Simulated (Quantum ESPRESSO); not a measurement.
Quantum ESPRESSO run on MgCd₃ (P6_3/mmc, 8 atoms in the cell): self-consistent single point.

Method of the run: PBEsol, GBRV 1.5 ultrasoft (PBESOL) pseudopotentials (plane waves; Quantum ESPRESSO).

The change in words: lattice scaled by 0.985; ecutwfc: 40 Ry → 24 Ry; ecutrho: 200 Ry → 120 Ry. Reference geometry:
```xyz
8
Lattice="6.3317 0.0000 0.0000 -3.1659 5.4834 0.0000 0.0000 0.0000 4.8545" Properties=species:S:1:pos:R:3 pbc="T T T"
Mg     3.1659     1.8278     3.6409
Mg     0.0000     3.6556     1.2136
Cd     1.5797     4.5676     3.6409
Cd     1.5862     0.9158     1.2136
Cd     3.1659     3.6518     1.2136
Cd     0.0000     1.8316     3.6409
Cd    -1.5797     4.5676     3.6409
Cd     4.7455     0.9158     1.2136
```

Reference input (self-consistent single point, DFT, PBEsol, plane waves, GBRV 1.5 ultrasoft (PBESOL) pseudopotentials): ecutwfc = 40 Ry; ecutrho = 200 Ry; occupations = smearing; smearing = marzari-vanderbilt; degauss = 0.0036749 Ry; potentials = {Mg: mg_pbesol_v1.4.uspp.F.UPF, Cd: cd_pbesol_v1.uspp.F.UPF}; K_POINTS = automatic 4 4 5 0 0 0; conv_thr = 1e-09 Ry; mixing_beta = 0.7. This run's input differs from it in these lines:

```diff
@@ -11,4 +11,4 @@
   ntyp = 2
-  ecutwfc = 40
-  ecutrho = 200
+  ecutwfc = 24
+  ecutrho = 120
   occupations = 'smearing'
@@ -25,5 +25,5 @@
 CELL_PARAMETERS {angstrom}
-   6.3317101678     0.0000000000     0.0000000000
-  -3.1658550839     5.4834218547     0.0000000000
-   0.0000000000     0.0000000000     4.8544700000
+   6.2367345308     0.0000000000     0.0000000000
+  -3.1183672654     5.4011705403     0.0000000000
+   0.0000000000     0.0000000000     4.7816530000
 ATOMIC_POSITIONS {crystal}
```

Log, with long lists cut:

```
     Self-consistent Calculation

     iteration #  1     ecut=    24.00 Ry     beta= 0.70

     negative rho (up, down):  1.305E-01 0.000E+00

     total energy              =    -936.33008315 Ry
     estimated scf accuracy    <       1.55793647 Ry

     iteration #  2     ecut=    24.00 Ry     beta= 0.70

     negative rho (up, down):  1.363E-01 0.000E+00

     total energy              =    -936.81393435 Ry
     estimated scf accuracy    <       0.29083695 Ry

     iteration #  3     ecut=    24.00 Ry     beta= 0.70

     negative rho (up, down):  1.364E-01 0.000E+00

     total energy              =    -936.87772874 Ry
     estimated scf accuracy    <       0.00610009 Ry

   [... 7 blocks of this kind left out ...]

     iteration # 11     ecut=    24.00 Ry     beta= 0.70

     negative rho (up, down):  1.371E-01 0.000E+00

     total energy              =    -936.87933041 Ry
     estimated scf accuracy    <          4.0E-09 Ry

     iteration # 12     ecut=    24.00 Ry     beta= 0.70

     negative rho (up, down):  1.371E-01 0.000E+00
     End of self-consistent calculation

     the Fermi energy is    11.3582 ev

!    total energy              =    -936.87933041 Ry
     estimated scf accuracy    <          1.5E-12 Ry
     smearing contrib. (-TS)   =      -0.00009162 Ry
     internal energy E=F+TS    =    -936.87923878 Ry

     convergence has been achieved in  12 iterations

     negative rho (up, down):  1.371E-01 0.000E+00

     Forces acting on atoms (cartesian axes, Ry/au):

     atom    1 type  1   force =     0.00000000    0.00000000    0.00000000
     atom    2 type  1   force =    -0.00000000   -0.00000000   -0.00000000
     atom    3 type  2   force =     0.00025846    0.00014922    0.00000000
     atom    4 type  2   force =    -0.00025846   -0.00014922   -0.00000000
     atom    5 type  2   force =     0.00000000    0.00029844    0.00000000
   [... lines left out ...]
     Total force =     0.000731     Total SCF correction =     0.000001
   [... lines left out ...]

     negative rho (up, down):  1.371E-01 0.000E+00
          total   stress  (Ry/bohr**3)                   (kbar)     P=     -292.32
  -0.00201323   0.00000000   0.00000000         -296.16        0.00        0.00
   0.00000000  -0.00201323  -0.00000000            0.00     -296.16       -0.00
  -0.00000000   0.00000000  -0.00193492           -0.00        0.00     -284.64

   JOB DONE.
```

The run converged in 12 iterations. Against the reference run the free energy goes up by 545 meV/atom, the pressure goes from -1.71 to -29.23 GPa and the largest force goes from 0.027 to 0.008 eV/Å. The strongly negative pressure and most of the energy rise are artefacts of the 24 Ry cutoff, which is too low here (Pulay stress): compression alone would raise the pressure.

The starting cell comes from a database of computed structures (which also holds hypothetical and non-ambient phases and stackings), without a prior relaxation at this level. For this run, on top of that: lattice scaled by 0.985.

Cost on one core of a shared machine: roughly 30 s.
